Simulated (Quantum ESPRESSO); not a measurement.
Input and output of a self-consistent single point for Cs2O (R-3m, 3 atoms in the cell) (Quantum ESPRESSO).

Method: PBEsol, GBRV 1.5 ultrasoft (PBESOL) pseudopotentials (plane waves; Quantum ESPRESSO).

```
Cs2O
1.0
    2.12800    -1.22860     6.33000
    0.00000     2.45720     6.33000
   -2.12800    -1.22860     6.33000
Cs O
2 1
Cartesian
  0.00000   0.00000   4.86144
  0.00000   0.00000  14.12856
  0.00000   0.00000   0.00000
```

Reference input (self-consistent single point, DFT, PBEsol, plane waves, GBRV 1.5 ultrasoft (PBESOL) pseudopotentials): ecutwfc = 40 Ry; ecutrho = 200 Ry; occupations = smearing; smearing = cold; degauss = 0.0073499 Ry; potentials = {Cs: cs_pbesol_v1.uspp.F.UPF, O: o_pbesol_v1.2.uspp.F.UPF}; K_POINTS = automatic 9 9 9 0 0 0; conv_thr = 1e-09 Ry. This run's input differs from it in these lines:

```diff
@@ -32,3 +32,3 @@
 K_POINTS automatic
-9 9 9  0 0 0
+5 5 5  0 0 0
```

Output, abridged:

```
     Self-consistent Calculation

     iteration #  1     ecut=    40.00 Ry     beta= 0.70

---- Real-time Memory Report at c_bands before calling an iterative solver
           150 MiB given to the printing process from OS
            52 MiB allocation reported by mallinfo(arena+hblkhd)
------------------

     total energy              =    -157.29720262 Ry
     estimated scf accuracy    <       1.43608786 Ry

     iteration #  2     ecut=    40.00 Ry     beta= 0.70

---- Real-time Memory Report at c_bands before calling an iterative solver
           173 MiB given to the printing process from OS
   [... lines left out ...]

---- Real-time Memory Report at c_bands before calling an iterative solver
           180 MiB given to the printing process from OS
            68 MiB allocation reported by mallinfo(arena+hblkhd)
------------------

     total energy              =    -158.10511527 Ry
     estimated scf accuracy    <       0.00000005 Ry

     iteration # 13     ecut=    40.00 Ry     beta= 0.70

---- Real-time Memory Report at c_bands before calling an iterative solver
           180 MiB given to the printing process from OS
            68 MiB allocation reported by mallinfo(arena+hblkhd)
------------------
     End of self-consistent calculation

     the Fermi energy is     6.7878 ev

!    total energy              =    -158.10511528 Ry
     estimated scf accuracy    <          2.5E-10 Ry
     smearing contrib. (-TS)   =      -0.00000000 Ry
     internal energy E=F+TS    =    -158.10511528 Ry

     convergence has been achieved in  13 iterations

     Forces acting on atoms (cartesian axes, Ry/au):

     atom    1 type  1   force =     0.00000000    0.00000000    0.00695538
     atom    2 type  1   force =     0.00000000    0.00000000   -0.00695538
     atom    3 type  2   force =     0.00000000    0.00000000    0.00000000

     Total force =     0.009836     Total SCF correction =     0.000023

          total   stress  (Ry/bohr**3)                   (kbar)     P=       -8.93
  -0.00007743   0.00000000  -0.00000000          -11.39        0.00       -0.00
   0.00000000  -0.00007743  -0.00000000            0.00      -11.39       -0.00
   0.00000000  -0.00000000  -0.00002730            0.00       -0.00       -4.02

   JOB DONE.
```

The run converged in 13 iterations. Against the reference run the free energy hardly moves (within 1 meV/atom), the pressure stays at -0.89 GPa, the largest force moves little (0.178 to 0.179 eV/Å) and the gap on the mesh goes from 1.078 to 1.124 eV.

The starting cell comes from a database of published, mostly measured structures (it also holds non-ambient and calculated ones), without a prior relaxation at this level.

Cost on one core of a shared machine: roughly 60 s.
